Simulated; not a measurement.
## A self-consistent single point of SiNi (Pm, 8 atoms in the cell) with the unnamed code

Method of the run: PBE, PAW files (plane waves; the unnamed code).

Input:

Unnamed-code input:
```yaml
crystal:
  lattice:
    - [5.156965, 0.000000, 0.000000]
    - [0.000000, 3.331264, 0.000000]
    - [0.000000, 0.000000, 5.586489]
  atoms:
    - { symbol: Si, position: [0.821090, 0.750000, 0.591270] }
    - { symbol: Si, position: [0.178910, 0.250000, 0.417680] }
    - { symbol: Si, position: [0.678910, 0.250000, 0.082320] }
    - { symbol: Si, position: [0.321090, 0.750000, 0.917680] }
    - { symbol: Ni, position: [0.507950, 0.250000, 0.688520] }
    - { symbol: Ni, position: [0.492050, 0.750000, 0.311480] }
    - { symbol: Ni, position: [0.992050, 0.750000, 0.188520] }
    - { symbol: Ni, position: [0.007950, 0.250000, 0.811480] }
basis:
  ecutwfc: 420.0
kpoints:
  mp_grid:
    grid: [6, 8, 5]
hamiltonian:
  xc: pbe
  pseudopotentials:
    paw: { folder: ./paw }
    kind: paw
scf:
  occupations:
    method: gaussian
    width: 0.1
output:
  forces: true
  eigenvalues: true
  stress: true
```

Log, with long lists cut:

```
WARN dft: RAYON_NUM_THREADS=1 ignored (pool sized by the plan → 1); use --threads N
Pseudopotentials: kind: paw
Pseudopotential: Si, paw, valence charge 4
Pseudopotential: Ni, paw, valence charge 18
Crystal: 8 atoms, lattice volume = 95.971 Å³
Basis set: ecut = 420 eV, 1885 PW (Γ), exchange–correlation on 72×48×80 points (8 copies of the dense FFT grid, shifted against one another)
Bands: 53, of which v1, the nominal top of the filled ones, is band 44 counted from 1 (43 counted from 0)
Symmetry: 2 space group operations
Space group: Pm (ITA 6), of the structure as read, at distance tolerance 4.6e-5 Å
k-points: 80 of 240 (time reversal used)
Initial density: superposition of atomic densities (chi_scale 0.1, normalization cell, long waves kept (reshape's long-wave potential 0.00 eV rms))
Initial wavefunctions: pseudopotential atomic-orbital guess
Eigensolver: davidson
Functional: x = pbe(κ = 0.804, μ = 0.2195149727645171), c = pbe(β = 0.06672455060314922)
SCF iter   1: F=—  HF=-25907.861811 eV  |F-HF|=—  |Δ(HF+E_count)|=         —  Δρ=9.21e-2  dr2=8.73e0  ethr=3.10e-3  ⟨swp⟩=7.5  Hψ=16927  notcnv=0  defer=12
all-band conjugate gradients solve this SCF's bands
preconditioner: auto → Kerker (q_TF=auto, 2.689 Å⁻¹)
SCF iter   2: F=—  HF=-25906.723250 eV  |F-HF|=—  |Δ(HF+E_count)|=    1.14e0  Δρ=3.52e-2  dr2=1.94e0  ethr=3.10e-3  ⟨swp⟩=2.7  Hψ=6814  notcnv=0  defer=226
SCF iter   3: F=—  HF=-25906.218874 eV  |F-HF|=—  |Δ(HF+E_count)|=   5.04e-1  Δρ=1.91e-2  dr2=4.75e-1  ethr=2.20e-3  ⟨swp⟩=2.9  Hψ=6586  notcnv=0  defer=226
SCF iter   4: F=—  HF=-25906.132281 eV  |F-HF|=—  |Δ(HF+E_count)|=   8.66e-2  Δρ=6.34e-3  dr2=2.25e-2  ethr=5.40e-4  ⟨swp⟩=2.1  Hψ=5605  notcnv=0  defer=219
SCF iter   5: F=—  HF=-25906.131674 eV  |F-HF|=—  |Δ(HF+E_count)|=   6.07e-4  Δρ=1.53e-3  dr2=2.09e-3  ethr=2.55e-5  ⟨swp⟩=2.5  Hψ=7126  notcnv=0  defer=219
SCF iter   6: F=—  HF=-25906.131952 eV  |F-HF|=—  |Δ(HF+E_count)|=   2.78e-4  Δρ=5.91e-4  dr2=3.25e-4  ethr=2.37e-6  ⟨swp⟩=2.1  Hψ=7292  notcnv=0  defer=219
SCF iter   7: F=—  HF=-25906.131967 eV  |F-HF|=—  |Δ(HF+E_count)|=   1.49e-5  Δρ=3.05e-4  dr2=6.44e-5  ethr=3.70e-7  ⟨swp⟩=2.4  Hψ=7526  notcnv=0  defer=219
SCF iter   8: F=—  HF=-25906.131990 eV  |F-HF|=—  |Δ(HF+E_count)|=   2.29e-5  Δρ=8.07e-5  dr2=4.79e-6  ethr=7.32e-8  ⟨swp⟩=2.2  Hψ=6069  notcnv=0  defer=219
SCF iter   9: F=—  HF=-25906.131989 eV  |F-HF|=—  |Δ(HF+E_count)|=   3.41e-7  Δρ=1.34e-5  dr2=1.15e-7  ethr=5.44e-9  ⟨swp⟩=2.5  Hψ=6656  notcnv=0  defer=219
SCF iter  10: F=-25906.131989 eV  HF=-25906.131989 eV  |F-HF|=5.85e-9  |Δ(HF+E_count)|=   2.78e-8  Δρ=3.50e-6  dr2=9.17e-9  ethr=1.14e-10  ⟨swp⟩=10.6  Hψ=19028  notcnv=0
SCF 1 converged in 10 iterations: F = -25906.131989 eV  dr2 = 9.17e-9
SCF converged after 10 iterations
Free energy (F): -25906.131989 eV
Harris-Foulkes:  -25906.131989 eV  (|F-HF|=5.85e-9)
Internal energy: -25906.119779 eV  (E = F + TS)
E sigma→0 (E₀):  -25906.125884 eV
Entropy (-TS):   -0.012210 eV (-1.526 meV/atom)
Fermi energy:    14.790881 eV
--- Per-component energies (eV) ---
  E_band       = -1301.274367
  E_kinetic    = 1543.721318
  E_local      = -14981.352595  (includes V_loc(G=0)·N_el)
  E_nonlocal   = -392.126900
  E_hartree    = 7855.103263
  E_xc         = -687.639499
  E_vxc        = -787.620854  (∫ρ·V_xc dr)
  E_paw        = -8667.854904  (= ΣΔE_a)
  E_vpaw       = -2394.097294  (= ΣTr[D̂ρ^β])
  E_aug_tail   = 0.003802  (compensation charges beyond the density's cutoff)
  E_ewald      = -10575.974264
  E_smearing   = -0.012210  (= −TS)
  E_closure    = 0.000000  (closes the sum)
  Σ components = -25906.131989   (vs F -25906.131989, Δ=0.00e0)
--- Forces (eV/Å), atoms counted from 1 ---
  atom   1  Si    -0.13766657     0.00000000    -0.44742097
  atom   2  Si    -0.01839978     0.00000000    -0.05691280
  atom   3  Si     0.01369269     0.00000000     0.12820124
  atom   4  Si    -0.00236495     0.00000000    -0.01157952
  atom   5  Ni     0.00987871     0.00000000    -0.03320901
  atom   6  Ni     0.07484051     0.00000000     0.16627263
  atom   7  Ni    -0.06559279     0.00000000     0.04679688
  atom   8  Ni     0.12561127     0.00000000     0.20784608
  max |Σ_I F_I| component: 5.47e-6 eV/Å
--- Stress (GPa, compression-positive) ---
        3.351435       0.000000       0.047439
        0.000000       4.048849       0.000000
        0.047440       0.000000       2.873254
  P = ⅓ Tr σ = 3.4245 GPa (34.245 kbar)
  The stress holds the Pulay correction. Without it, at fixed plane waves, as pw.x and ABINIT print it: P = 3.3786 GPa
--- Band table (eV; the first three rows and the last of 80) ---
  k-point 0: bands = ["-89.1993", "-89.1744", "-89.1395", "-89.1347", "-49.6474", "-49.6331", "-49.6058", "-49.5858", "-49.5844", "-49.5768", "-49.5564", "-49.5520", "-49.5513", "-49.5148", "-49.5095", "-49.5066", "1.6701", "5.0454", "6.3137", [...]
  k-point 1: bands = ["-89.1993", "-89.1744", "-89.1395", "-89.1347", "-49.6474", "-49.6330", "-49.6056", "-49.5858", "-49.5846", "-49.5768", "-49.5566", "-49.5520", "-49.5511", "-49.5148", "-49.5095", "-49.5066", "1.8528", "4.3118", "6.7862", [...]
  k-point 2: bands = ["-89.1993", "-89.1744", "-89.1395", "-89.1347", "-49.6473", "-49.6329", "-49.6054", "-49.5858", "-49.5850", "-49.5768", "-49.5569", "-49.5520", "-49.5508", "-49.5147", "-49.5096", "-49.5067", "2.3892", "3.2530", "7.1801", [...]
  k-point 79: bands = ["-89.1989", "-89.1744", "-89.1380", "-89.1362", "-49.6456", "-49.6298", "-49.5980", "-49.5946", "-49.5893", "-49.5706", "-49.5660", "-49.5499", "-49.5331", "-49.5282", "-49.5161", "-49.5148", "6.0593", "6.0803", "6.1052", [...]
```

The run converged in 10 iterations.

The starting cell comes from a database of computed structures (which also holds hypothetical and non-ambient phases and stackings), without a prior relaxation at this level. Its lattice was rescaled by up to half a per cent. One atom was moved a little off its site on purpose. Spin polarisation is off. With a pressure of about 3 GPa the cell is away from its equilibrium volume at this level. The unnamed code's pressure includes its estimate of the finite-basis (Pulay) stress.

Cost on one core of a shared machine: roughly 50 s.
